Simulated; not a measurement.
A periodic model of amorphous In₂₄O₃₇Li₂:

```yaml
crystal:
  lattice:
    - [9.47743, 0.02719, 0.26838]
    - [0.02719, 9.69435, -0.11308]
    - [0.26838, -0.11308, 9.52551]
  atoms:
    - { symbol: In, position: [0.35442, 0.70127, 0.55818] }
    - { symbol: In, position: [0.36663, 0.48151, 0.28428] }
    - { symbol: In, position: [0.67155, 0.93064, 0.61022] }
    - { symbol: In, position: [0.18971, 0.27831, 0.98284] }
    - { symbol: In, position: [0.65771, 0.95156, 0.28090] }
    - { symbol: In, position: [0.67804, 0.90121, 0.94952] }
    - { symbol: In, position: [0.69162, 0.62341, 0.32380] }
    - { symbol: In, position: [0.98325, 0.87371, 0.39708] }
    - { symbol: In, position: [0.05177, 0.51400, 0.57393] }
    - { symbol: In, position: [0.03779, 0.62195, 0.17920] }
    - { symbol: In, position: [0.86983, 0.46962, 0.95854] }
    - { symbol: In, position: [0.25784, 0.63032, 0.87991] }
    - { symbol: In, position: [0.37012, 0.80702, 0.16830] }
    - { symbol: In, position: [0.45139, 0.18148, 0.17792] }
    - { symbol: In, position: [0.94579, 0.77676, 0.76839] }
    - { symbol: In, position: [0.66622, 0.55092, 0.70809] }
    - { symbol: In, position: [0.62579, 0.25115, 0.87023] }
    - { symbol: In, position: [0.36905, 0.36774, 0.65817] }
    - { symbol: In, position: [0.07902, 0.11542, 0.64367] }
    - { symbol: In, position: [0.36764, 0.02033, 0.79115] }
    - { symbol: In, position: [0.86468, 0.14649, 0.10114] }
    - { symbol: In, position: [0.07498, 0.21911, 0.33057] }
    - { symbol: In, position: [0.69843, 0.29426, 0.44355] }
    - { symbol: In, position: [0.09212, 0.92236, 0.02260] }
    - { symbol: O, position: [0.84327, 0.25459, 0.91385] }
    - { symbol: O, position: [0.27593, 0.48754, 0.49628] }
    - { symbol: O, position: [0.70731, 0.76795, 0.76258] }
    - { symbol: O, position: [0.08923, 0.12673, 0.11491] }
    - { symbol: O, position: [0.05416, 0.70362, 0.95880] }
    - { symbol: O, position: [0.21148, 0.41912, 0.81601] }
    - { symbol: O, position: [0.59109, 0.32815, 0.66480] }
    - { symbol: O, position: [0.72688, 0.50453, 0.49341] }
    - { symbol: O, position: [0.45914, 0.67283, 0.35098] }
    - { symbol: O, position: [0.65064, 0.08781, 0.46095] }
    - { symbol: O, position: [0.89741, 0.55231, 0.74552] }
    - { symbol: O, position: [0.14951, 0.07628, 0.84417] }
    - { symbol: O, position: [0.43921, 0.58813, 0.72288] }
    - { symbol: O, position: [0.81811, 0.60039, 0.14467] }
    - { symbol: O, position: [0.73489, 0.80817, 0.42745] }
    - { symbol: O, position: [0.40884, 0.20870, 0.95895] }
    - { symbol: O, position: [0.13305, 0.03676, 0.43460] }
    - { symbol: O, position: [0.34892, 0.59185, 0.08878] }
    - { symbol: O, position: [0.64820, 0.47221, 0.91914] }
    - { symbol: O, position: [0.54829, 0.35152, 0.28484] }
    - { symbol: O, position: [0.01769, 0.29987, 0.54329] }
    - { symbol: O, position: [0.14647, 0.81577, 0.21389] }
    - { symbol: O, position: [0.86609, 0.27066, 0.28720] }
    - { symbol: O, position: [0.42685, 0.99227, 0.27909] }
    - { symbol: O, position: [0.92134, 0.93920, 0.61643] }
    - { symbol: O, position: [0.15367, 0.70066, 0.67586] }
    - { symbol: O, position: [0.26146, 0.30173, 0.22643] }
    - { symbol: O, position: [0.87840, 0.95592, 0.22399] }
    - { symbol: O, position: [0.43257, 0.89496, 0.60396] }
    - { symbol: O, position: [0.64784, 0.09022, 0.09200] }
    - { symbol: O, position: [0.59380, 0.78719, 0.11462] }
    - { symbol: O, position: [0.89354, 0.94051, 0.92449] }
    - { symbol: O, position: [0.59656, 0.03890, 0.80052] }
    - { symbol: O, position: [0.31481, 0.16320, 0.62333] }
    - { symbol: O, position: [0.04744, 0.42862, 0.07553] }
    - { symbol: O, position: [0.01214, 0.64644, 0.40244] }
    - { symbol: O, position: [0.31780, 0.85816, 0.94730] }
    - { symbol: Li, position: [0.35220, 0.02941, 0.47051] }
    - { symbol: Li, position: [0.55498, 0.60134, 0.03232] }
```

Methods: PBE, scalar-relativistic without spin-orbit coupling; r2SCAN, scalar-relativistic without spin-orbit coupling; HSE06, scalar-relativistic without spin-orbit coupling. Neutral PBE cell, which sets geometry, pressure and energy: sampling: a 2×2×2 Γ-centred mesh; Fermi-Dirac width 0.02 eV; no spin polarisation. Exact exchange is cut at the faces of this 9 Å cell, which leaves hybrid gaps a finite-size error.

It comes from a melt-quench run on a machine-learned potential (CHGNet), relaxed afterwards by DFT. O atoms were pushed apart during the dynamics, to hinder bonds among them. The hot cell started wider than the set density and was brought back towards it in steps. It is the lowest in DFT energy of 2 quenches. It is a model cell: composition and starting density were chosen by hand, and all elements were melted together. No dispersion term was used. The quench was far faster than any real one, so the model tends to hold more defects than a real film. One small periodic cell is one sample of the glass; other quenches scatter about these values. The volume was held where the preparation left it and the shape relaxed.

Q: Give the pressure, the energy against reference phases and the spacing of the highest filled and lowest empty levels.

A: 
```json
{
  "Pressure on a 2×2×2 Γ-centred mesh": "1.42 GPa",
  "Largest force and stress component on that mesh (the relaxation ran on the zone centre alone)": "0.07 eV/Å and 1.5 GPa",
  "Energy relative to bixbyite In2O3 + Li2O (Fm-3m) (lowest mix at this level among the phases computed, not always the ambient ones)": "0.140 eV/atom",
  "Level gap on a 2×2×2 Γ-centred mesh (PBE)": "0.51 eV",
  "Level gap at the zone centre (PBE)": "0.49 eV",
  "Level gap at the zone centre (r2SCAN)": "0.95 eV",
  "Level gap at the zone centre (HSE06)": "1.96 eV",
  "Distance between the nearest levels spread over more than a fifth of the atoms or a third of the atoms of their main element (six at least) (PBE, zone centre)": "0.78 eV"
}
```

Q: At PBE and the zone centre, how localised are the states just below and above the Fermi level (participation number: the atoms over which a state spreads)?

A: The highest filled state is spread over 4.7 atoms' worth, largest on O52, with weights by element (charge in smoothed Voronoi cells) O 0.96, In 0.04, Li 0.00. The lowest empty state is spread over 60.0 atoms' worth, largest on In7, with weights by element (charge in smoothed Voronoi cells) O 0.54, In 0.44, Li 0.02.

At PBE the levels at the filled edge of the gap are localised (band-tail or defect states), and the nearest spread-out levels lie 0.8 eV apart at the zone centre.

Neighbours within In-In 3.12 Å, In-O 2.80 Å, In-Li 2.99 Å, O-O 1.58 Å, O-Li 2.33 Å, Li-Li 2.86 Å count as bonded. Two cations that share two anions don't count as bonded, nor two that share one unless they lie closer than In-In 3.04 Å, In-Li 2.91 Å, Li-Li 2.78 Å.
